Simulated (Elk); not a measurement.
Input and output of a self-consistent single point for Ho (P-3m1, 2 atoms in the cell) (Elk).

Computed with PBE, all-electron FP-LAPW, Elk's shipped species files, APW+lo basis with extra local orbitals in Elk.

```xyz
2
Lattice="1.7954 -3.1097 0.0000 1.7954 3.1097 0.0000 0.0000 0.0000 5.6369" Properties=species:S:1:pos:R:3 pbc="T T T"
Ho     1.7954     1.0366     1.4592
Ho     1.7954    -1.0366     4.2276
```
Moments meant for the start (each program seeds them in its own way; μB, in the order of the atoms Ho Ho): 4.0 4.0.

Reference input (self-consistent single point, DFT, PBE, all-electron FP-LAPW, Elk's shipped species files, APW+lo basis with extra local orbitals): xctype = 20; spinpol = true; rgkmax = 7.5; swidth = 0.00367493 Ha; ngridk = 5 5 3; reducebf = 0.5; tforce = true; gmaxvr = 18 1/bohr; lmaxapw = 10; lmaxo = 8; nxlo = 2; lorbcnd = true. This run's input differs from it in these lines:

```diff
@@ -46,3 +46,3 @@
 swidth
-  0.00367493
+  0.00183747
 
@@ -70,3 +70,3 @@
 ngridk
-  5 5 3
+  4 4 2
```

The program printed (abridged):

```
│ Self-consistent loop started │
│ Loop number : 1 │
 total energy                :     -24843.9864246
 total moment                :    14.73591717
│ Loop number : 2 │
 total energy                :     -24859.9358924
 total moment                :    14.71673864
RMS change in Kohn-Sham potential (target) :    5.219439883     (  0.1000000000E-05)
Absolute change in total energy (target)   :    15.94946779     (  0.1000000000E-03)
│ Loop number : 3 │
 total energy                :     -24855.2983584
 total moment                :    14.63410228
RMS change in Kohn-Sham potential (target) :    5.117742040     (  0.1000000000E-05)
   [... lines left out ...]
│ Loop number : 98 │
 total energy                :     -25257.1893344
 total moment                :    7.208091146
RMS change in Kohn-Sham potential (target) :   0.2088510024E-04 (  0.1000000000E-05)
Absolute change in total energy (target)   :   0.6624844980E-02 (  0.1000000000E-03)
│ Loop number : 99 │
 total energy                :     -25257.1891649
 total moment                :    7.206830034
RMS change in Kohn-Sham potential (target) :   0.2005395206E-04 (  0.1000000000E-05)
Absolute change in total energy (target)   :   0.1486753030E-02 (  0.1000000000E-03)
│ Loop number : 100 │
Reached self-consistent loops maximum

Energies :
 Fermi                       :     0.237439030075
 xc effective B-field        :    -0.475089425551
 external B-field            :      0.00000000000
 total energy                :     -25257.1859249
 (external B-field energy excluded from total)

Density of states at Fermi energy :    248.7177498
 (states/Hartree/unit cell)

   [... lines left out ...]
Estimated indirect band gap :   0.5689896649E-03
Estimated direct band gap   :   0.1591355922E-02
   [... lines left out ...]

Moments :
 interstitial                :   0.1236347073
 muffin-tins
  species :    1 (Ho)
   atom    1                 :    3.541120045
   atom    2                 :    3.541120045
 total in muffin-tins        :    7.082240089
 total moment                :    7.205874796

│ Self-consistent loop stopped │

Forces :
 species :    1 (Ho)
  atom :    1
   Hellmann-Feynman          :     0.00000000    0.00000000    0.15463353
   IBS                       :     0.00000000   -0.00000000   -0.15871352
   total force               :     0.00000000    0.00000000   -0.00407999
   total magnitude           :     0.00407999
  atom :    2
   Hellmann-Feynman          :     0.00000000   -0.00000000   -0.15463353
   IBS                       :     0.00000000    0.00000000    0.15871352
   total force               :     0.00000000    0.00000000    0.00407999
   total magnitude           :     0.00407999
```

The run ended unconverged after 100 iterations. 

The starting cell has typed, rounded lattice constants, without a prior relaxation at this level. Its lattice was rescaled by up to half a per cent. One atom was moved a little off its site on purpose. Spin-orbit coupling is off, so the moments are spin only and lack holmium's large orbital part. The order run is ferromagnetic. Plain PBE, without a U, is unreliable for the open 4f shell. Holmium is a metal: the small estimated band gaps come from the coarse k-mesh. Values depend on the basis (sphere radii, cutoffs, local orbitals), which need not be converged.

Cost on one core of a shared machine: roughly 6 min.
